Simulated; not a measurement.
# Response to strain in GaN

Start from GaN in the wurtzite structure (space group P6_3mc, No. 186; a = 3.183 Å, c = 5.184 Å). Axes: x lies along a and z along c of the hexagonal cell.

Strains are applied to the cell and any free atomic positions relax; under biaxial strain the out-of-plane vector relaxes too; under stress the whole cell relaxes.

Calculations: plane-wave PAW DFT at the r2SCAN level (unnamed code 500 eV), no spin-orbit coupling, earlier PAW set.

Notes on the quantities. pressure: mean of the normal stresses, compression positive.

```tsv
variant	electron mass	volume per atom	band gap	pressure
base	0.17 mₑ along c, 0.19 mₑ across (at Γ)	11.37 Å³	2.35 eV	0.00 GPa
biaxial strain −3.37 %, plane normal [001], relaxed out of plane	0.17 mₑ out of plane, 0.22 mₑ in plane (at Γ)	10.79 Å³	2.43 eV	11.40 GPa
biaxial strain −1.74 %, plane normal [001], relaxed out of plane	0.17 mₑ out of plane, 0.20 mₑ in plane (at Γ)	11.07 Å³	2.42 eV	5.56 GPa
biaxial strain +0.79 %, plane normal [001], relaxed out of plane	0.17 mₑ out of plane, 0.18 mₑ in plane (at Γ)	11.51 Å³	2.27 eV	-2.30 GPa
biaxial strain +0.95 %, plane normal [001], relaxed out of plane	0.17 mₑ out of plane, 0.18 mₑ in plane (at Γ)	…	…	…
isotropic strain −0.87 %	0.18 mₑ along c, 0.20 mₑ across (at Γ)	11.08 Å³	2.53 eV	5.44 GPa
isotropic strain −0.69 %	0.18 mₑ along c, 0.20 mₑ across (at Γ)	11.14 Å³	2.50 eV	4.26 GPa
uniaxial stress, 2 GPa tension along x	0.17 mₑ along z, 0.19 mₑ across (at Γ)	11.41 Å³	2.31 eV	–
uniaxial stress, 1 GPa compression along x	0.17 mₑ along z, 0.19 mₑ across (at Γ)	11.35 Å³	2.34 eV	–
tensor shear ε_xy = −2.34 %	0.17 mₑ along z, 0.19 mₑ across (at Γ)	11.37 Å³	2.20 eV	0.01 GPa
```

Task: Complete the table.

Result: 
- biaxial strain +0.95 %, plane normal [001], relaxed out of plane, volume per atom: 11.54 Å³
- biaxial strain +0.95 %, plane normal [001], relaxed out of plane, band gap: 2.25 eV
- biaxial strain +0.95 %, plane normal [001], relaxed out of plane, pressure: -2.75 GPa

Masses are band curvatures over ±0.01 Å⁻¹ around the edge. Stability under load was not tested beyond the relaxation.
